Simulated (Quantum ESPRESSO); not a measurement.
Troubleshooting Quantum ESPRESSO: a failed run on Li3V2O3F3 (P1, 11 atoms in the cell). The aim is a self-consistent single point with DFT, PBEsol, plane waves, PseudoDojo standard norm-conserving (PBESOL) pseudopotentials.

The input file:

```fortran
&CONTROL
    calculation = 'scf',
    prefix = 'Li3V2(OF)3',
    outdir = './tmp',
    pseudo_dir = './',
    tprnfor = .true.,
    tstress = .true.,
/
&SYSTEM
    ibrav = 0,
    nat = 11,
    ntyp = 4,
    ecutwfc = 85,
    occupations = 'smearing',
    smearing = 'fermi-dirac',
    degauss = 0.0036749,
    nspin = 2,
    starting_magnetization(2) = 0.154,
/
&ELECTRONS
    conv_thr = 1.0d-9,
    mixing_beta = 0.2,
/
ATOMIC_SPECIES
Li     6.9400  Li.upf
V     50.9415  V.upf
O     15.9990  O.upf
F     18.9984  F.upf
ATOMIC_POSITIONS {cartesian}
Li    0.859230000    0.852330000    0.423660000
Li    0.735470000    0.740950000    0.783640000
Li    0.130950000    0.131990000    0.603690000
V     0.001620000    0.005500000    0.994510000
V     0.260730000    0.264770000    0.222180000
O     0.917250000    0.903700000    0.250650000
O     0.686160000    0.698000000    0.932840000
O     0.307850000    0.303480000    0.078740000
F     0.811190000    0.801840000    0.566470000
F     0.202710000    0.206830000    0.390640000
F     0.081060000    0.093860000    0.745830000
K_POINTS {automatic}
4 4 1  0 0 0
CELL_PARAMETERS {angstrom}
   3.191010000     0.000000000     0.000000000
   1.556442000     2.854456000     0.000000000
   1.568638000     0.890647000    13.402928000
```

Output (repeated stretches shortened):

```
     This program is part of the open-source Quantum ESPRESSO suite
     for quantum simulation of materials; please cite

 %%%%%%%%%%%%%%%%%%%%%%%%%%%%%%%%%%%%%%%%%%%%%%%%%%%%%%%%%%%%%%%%%%%%%%%%%%%%%%
     Error in routine read_cards (1):
     unknown option for ATOMIC_POSITION: ATOMIC_POSITIONS {CARTESIAN}
 %%%%%%%%%%%%%%%%%%%%%%%%%%%%%%%%%%%%%%%%%%%%%%%%%%%%%%%%%%%%%%%%%%%%%%%%%%%%%%

     stopping ...
```

Q: From the messages shown, name the fault and mend the input.

A: The fault is a value that the program does not know. The key takes a closed list of words, and names differ between codes. To fix it, use the accepted word that fits the numbers: these positions are fractions of the cell vectors, so it is `crystal`. Words such as `angstrom` or `bohr` would be accepted too, but would give a wrong structure. The program stopped before any SCF iteration.

An input that runs soundly differs in these lines (not the only fix; some lines may just follow from the change or write a value another way):
```diff
-ATOMIC_POSITIONS {cartesian}
+ATOMIC_POSITIONS {crystal}
```

With that input, the run converged in 22 iterations: free energy E − TS -7961.3558 eV; Fermi level (on the code's own zero) 6.51 eV; pressure -9.97 GPa; largest force (vector length) 1.001 eV/Å; size of the cell's spin moment 3.99 μB (DFT, PBEsol, plane waves, PseudoDojo standard norm-conserving (PBESOL) pseudopotentials).

On the sound input: the starting cell comes from a database of computed structures (which also holds hypothetical and non-ambient phases and stackings), without a prior relaxation at this level. The magnetic order is the one reached from the typed start; others were not searched systematically. With a pressure of about -10 GPa the cell is away from its equilibrium volume at this level. Forces in this geometry exceed 1 eV/Å. Without a gap this mesh is coarse (it stands for a supercell whose shortest vector is 13 Å).
